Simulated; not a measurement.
A calculation on cubic perovskite CsPbI3 (cubic high-temperature phase) returned lattice constant a 6.339 Å, bulk modulus 16.7 GPa, cohesive energy 2.62 eV/atom, formation enthalpy -1.168 eV/atom.

Problem. Which level of theory produced these numbers?
(A) LDA
(B) PBEsol
(C) r²SCAN
(D) PBE

Solution. C, r²SCAN

The others give: LDA 6.142 Å, 20.5 GPa, 3.01 eV/atom, -0.946 eV/atom; PBE 6.397 Å, 14.8 GPa, 2.54 eV/atom, -1.018 eV/atom; PBEsol 6.247 Å, 17.4 GPa, 2.74 eV/atom, -0.971 eV/atom.

Unless a cell is named, each level is at its own relaxed cell (LDA 46.34, PBE 52.36, PBEsol 48.77, r²SCAN 50.93 Å³/atom).

Caveats: an element that serves as reference relaxed to a cell well above its measured volume (PBE); the relaxation could not lower the start's symmetry, so the cell can be a saddle point above a distorted one (LDA, PBE, PBEsol, r²SCAN). The program's density-functional and Hartree–Fock values are scalar-relativistic unless marked +SOC, with PAW data made under PBE.
